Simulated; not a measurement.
Start of a relaxation of Ge/AlAs (001) superlattice on Ge, mixed-anion interfaces in a c2x2 pattern:

```xyz
96
Lattice="8.1553 0.0000 0.0000 0.0000 8.1553 0.0000 0.0000 0.0000 34.3511" Properties=species:S:1:pos:R:3 pbc="T T T"
As     2.0388     0.0000    34.3511
Ge     2.0388     4.0777     0.0000
Ge     6.1165     0.0000     0.0000
As     6.1165     4.0777    34.3511
Ge     2.0388     2.0388     1.4377
Ge     2.0388     6.1165     1.4377
Ge     6.1165     2.0388     1.4377
Ge     6.1165     6.1165     1.4377
Ge     0.0000     2.0388     2.8753
Ge     0.0000     6.1165     2.8753
Ge     4.0777     2.0388     2.8753
Ge     4.0777     6.1165     2.8753
Ge     0.0000     0.0000     4.3130
Ge     0.0000     4.0777     4.3130
Ge     4.0777     0.0000     4.3130
Ge     4.0777     4.0777     4.3130
Ge     2.0388     0.0000     5.7507
Ge     2.0388     4.0777     5.7507
Ge     6.1165     0.0000     5.7507
Ge     6.1165     4.0777     5.7507
Ge     2.0388     2.0388     7.1883
Ge     2.0388     6.1165     7.1883
Ge     6.1165     2.0388     7.1883
Ge     6.1165     6.1165     7.1883
Ge     0.0000     2.0388     8.6260
Ge     0.0000     6.1165     8.6260
Ge     4.0777     2.0388     8.6260
Ge     4.0777     6.1165     8.6260
Ge     0.0000     0.0000    10.0636
Ge     0.0000     4.0777    10.0636
Ge     4.0777     0.0000    10.0636
Ge     4.0777     4.0777    10.0636
Ge     2.0388     0.0000    11.5013
Ge     2.0388     4.0777    11.5013
Ge     6.1165     0.0000    11.5013
Ge     6.1165     4.0777    11.5013
Ge     2.0388     2.0388    12.9390
Ge     2.0388     6.1165    12.9390
Ge     6.1165     2.0388    12.9390
Ge     6.1165     6.1165    12.9390
Ge     0.0000     2.0388    14.3766
Ge     0.0000     6.1165    14.3766
Ge     4.0777     2.0388    14.3766
Ge     4.0777     6.1165    14.3766
Ge     0.0000     0.0000    15.8143
Ge     0.0000     4.0777    15.8143
Ge     4.0777     0.0000    15.8143
Ge     4.0777     4.0777    15.8143
As     2.0388     0.0000    17.2520
Ge     2.0388     4.0777    17.2520
Ge     6.1165     0.0000    17.2520
As     6.1165     4.0777    17.2520
Al     2.0388     2.0388    18.6769
Al     2.0388     6.1165    18.6769
Al     6.1165     2.0388    18.6769
Al     6.1165     6.1165    18.6769
As     0.0000     2.0388    20.1018
As     0.0000     6.1165    20.1018
As     4.0777     2.0388    20.1018
As     4.0777     6.1165    20.1018
Al     0.0000     0.0000    21.5267
Al     0.0000     4.0777    21.5267
Al     4.0777     0.0000    21.5267
Al     4.0777     4.0777    21.5267
As     2.0388     0.0000    22.9517
As     2.0388     4.0777    22.9517
As     6.1165     0.0000    22.9517
As     6.1165     4.0777    22.9517
Al     2.0388     2.0388    24.3766
Al     2.0388     6.1165    24.3766
Al     6.1165     2.0388    24.3766
Al     6.1165     6.1165    24.3766
As     0.0000     2.0388    25.8015
As     0.0000     6.1165    25.8015
As     4.0777     2.0388    25.8015
As     4.0777     6.1165    25.8015
Al     0.0000     0.0000    27.2265
Al     0.0000     4.0777    27.2265
Al     4.0777     0.0000    27.2265
Al     4.0777     4.0777    27.2265
As     2.0388     0.0000    28.6514
As     2.0388     4.0777    28.6514
As     6.1165     0.0000    28.6514
As     6.1165     4.0777    28.6514
Al     2.0388     2.0388    30.0763
Al     2.0388     6.1165    30.0763
Al     6.1165     2.0388    30.0763
Al     6.1165     6.1165    30.0763
As     0.0000     2.0388    31.5013
As     0.0000     6.1165    31.5013
As     4.0777     2.0388    31.5013
As     4.0777     6.1165    31.5013
Al     0.0000     0.0000    32.9262
Al     0.0000     4.0777    32.9262
Al     4.0777     0.0000    32.9262
Al     4.0777     4.0777    32.9262
```

Computed with PBE (plane waves to 420 eV, PAW). Scalar-relativistic, without spin–orbit coupling. Its k-point mesh 4×4×1, Fermi–Dirac width 0.01 eV.

Held fixed: cell quantities a, b, angles; free forces relaxed under 0.025 eV/Å.

**Question.** What does it relax into, and how much energy is released?

**Answer.** The energy falls by 0.101 eV, and the end has space group P-42m, which the start had and the run cannot lower.

```xyz
96
Lattice="8.1553 0.0000 0.0000 0.0000 8.1553 0.0000 0.0000 0.0000 34.3752" Properties=species:S:1:pos:R:3 pbc="T T T"
As     2.0388     0.0000    34.3845
Ge     2.0388     4.0777    -0.0472
Ge     6.1165     0.0000    -0.0472
As     6.1165     4.0777    34.3845
Ge     2.0388     2.0796     1.4488
Ge     2.0388     6.0757     1.4488
Ge     6.1165     1.9980     1.4488
Ge     6.1165     6.1573     1.4488
Ge     0.0000     2.0388     2.8834
Ge     0.0000     6.1165     2.8834
Ge     4.0777     2.0388     2.8834
Ge     4.0777     6.1165     2.8834
Ge    -0.0147     0.0000     4.3177
Ge     0.0147     4.0777     4.3177
Ge     4.0923     0.0000     4.3177
Ge     4.0630     4.0777     4.3177
Ge     2.0388     0.0000     5.7463
Ge     2.0388     4.0777     5.7676
Ge     6.1165     0.0000     5.7676
Ge     6.1165     4.0777     5.7463
Ge     2.0388     2.0357     7.1940
Ge     2.0388     6.1196     7.1940
Ge     6.1165     2.0420     7.1940
Ge     6.1165     6.1133     7.1940
Ge     0.0000     2.0388     8.6320
Ge     0.0000     6.1165     8.6320
Ge     4.0777     2.0388     8.6320
Ge     4.0777     6.1165     8.6320
Ge     0.0032     0.0000    10.0700
Ge    -0.0032     4.0777    10.0700
Ge     4.0745     0.0000    10.0700
Ge     4.0808     4.0777    10.0700
Ge     2.0388     0.0000    11.5177
Ge     2.0388     4.0777    11.4965
Ge     6.1165     0.0000    11.4965
Ge     6.1165     4.0777    11.5177
Ge     2.0388     2.0535    12.9463
Ge     2.0388     6.1018    12.9463
Ge     6.1165     2.0241    12.9463
Ge     6.1165     6.1312    12.9463
Ge     0.0000     2.0388    14.3807
Ge     0.0000     6.1165    14.3807
Ge     4.0777     2.0388    14.3807
Ge     4.0777     6.1165    14.3807
Ge    -0.0408     0.0000    15.8152
Ge     0.0408     4.0777    15.8152
Ge     4.1184     0.0000    15.8152
Ge     4.0369     4.0777    15.8152
As     2.0388     0.0000    17.2548
Ge     2.0388     4.0777    17.3113
Ge     6.1165     0.0000    17.3113
As     6.1165     4.0777    17.2548
Al     2.0388     2.0417    18.6982
Al     2.0388     6.1136    18.6982
Al     6.1165     2.0360    18.6982
Al     6.1165     6.1193    18.6982
As     0.0000     2.0388    20.1262
As     0.0000     6.1165    20.1262
As     4.0777     2.0388    20.1262
As     4.0777     6.1165    20.1262
Al    -0.0108     0.0000    21.5509
Al     0.0108     4.0777    21.5509
Al     4.0884     0.0000    21.5509
Al     4.0669     4.0777    21.5509
As     2.0388     0.0000    22.9647
As     2.0388     4.0777    22.9828
As     6.1165     0.0000    22.9828
As     6.1165     4.0777    22.9647
Al     2.0388     2.0359    24.3968
Al     2.0388     6.1194    24.3968
Al     6.1165     2.0417    24.3968
Al     6.1165     6.1136    24.3968
As     0.0000     2.0388    25.8196
As     0.0000     6.1165    25.8196
As     4.0777     2.0388    25.8196
As     4.0777     6.1165    25.8196
Al     0.0029     0.0000    27.2425
Al    -0.0029     4.0777    27.2425
Al     4.0748     0.0000    27.2425
Al     4.0805     4.0777    27.2425
As     2.0388     0.0000    28.6746
As     2.0388     4.0777    28.6564
As     6.1165     0.0000    28.6564
As     6.1165     4.0777    28.6746
Al     2.0388     2.0496    30.0884
Al     2.0388     6.1057    30.0884
Al     6.1165     2.0280    30.0884
Al     6.1165     6.1273    30.0884
As     0.0000     2.0388    31.5130
As     0.0000     6.1165    31.5130
As     4.0777     2.0388    31.5130
As     4.0777     6.1165    31.5130
Al    -0.0028     0.0000    32.9411
Al     0.0028     4.0777    32.9411
Al     4.0805     0.0000    32.9411
Al     4.0748     4.0777    32.9411
```
